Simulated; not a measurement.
**Na2S under a change: biaxial strain +1.67 %, plane normal [111], relaxed out of plane**

The reference is Na2S in the anti-fluorite structure (space group Fm-3m, No. 225; a = 6.5014 Å). Axes: x, y, z lie along the cube axes.

Perturbation: biaxial strain +1.67 %, plane normal [111], relaxed out of plane (Cartesian); in-plane vectors clamped, the third vector and the atoms free.

Calculations: PBEsol (plane waves to 420 eV, PAW, no spin-orbit coupling). Settings: 9×9×9 k-points, 0.05 eV Fermi–Dirac smearing.

```json
[
 {"quantity": "space group", "base": "Fm-3m (No. 225)", "changed": "R-3m (No. 166)", "shift": "–"},
 {"quantity": "shortest interatomic distance", "base": "2.815 Å", "changed": "2.800 Å", "shift": "-0.0157 Å"},
 {"quantity": "energy relative to the base (free energy F)", "base": "0 meV/atom", "changed": "+2.2 meV/atom", "shift": "+2.2 meV/atom"},
 {"quantity": "pressure (mean of the normal stresses, compression positive)", "base": "0.01 GPa", "changed": "-0.61 GPa", "shift": "-0.62 GPa"},
 {"quantity": "band gap", "base": "2.43 eV", "changed": "2.31 eV", "shift": "-0.12 eV"},
 {"quantity": "gap character", "base": "direct at Γ", "changed": "direct at Γ", "shift": "–"},
 {"quantity": "electron mass", "base": "0.28 mₑ (at Γ)", "changed": "0.28 mₑ (at Γ)", "shift": "–"},
 {"quantity": "valence-band top at Γ (three highest levels, from the VBM)", "base": "0.00, 0.00, 0.00 eV", "changed": "0.00, -0.07, -0.07 eV", "shift": "–"},
 {"quantity": "valley order (the lowest conduction-band minima on the path, energy above the VBM, named in the base's zone)", "base": "Γ 2.43 eV; X along ⟨100⟩ 3.70 eV", "changed": "Γ 2.31 eV; X along [001] 3.65 eV", "shift": "–"},
 {"quantity": "out-of-plane strain", "base": "–", "changed": "-1.08 %", "shift": "–"},
 {"quantity": "ratio −ε⊥/ε∥", "base": "–", "changed": "0.65", "shift": "–"},
 {"quantity": "mean in-plane stress (compression positive)", "base": "–", "changed": "-0.9 GPa", "shift": "–"}
]
```

Effective masses come from finite differences of ±0.01 Å⁻¹. Stability against distortions was not tested. Labels are those of the standard path for the cell's own space group.

The program is a quantum-chemistry and plane-wave code.
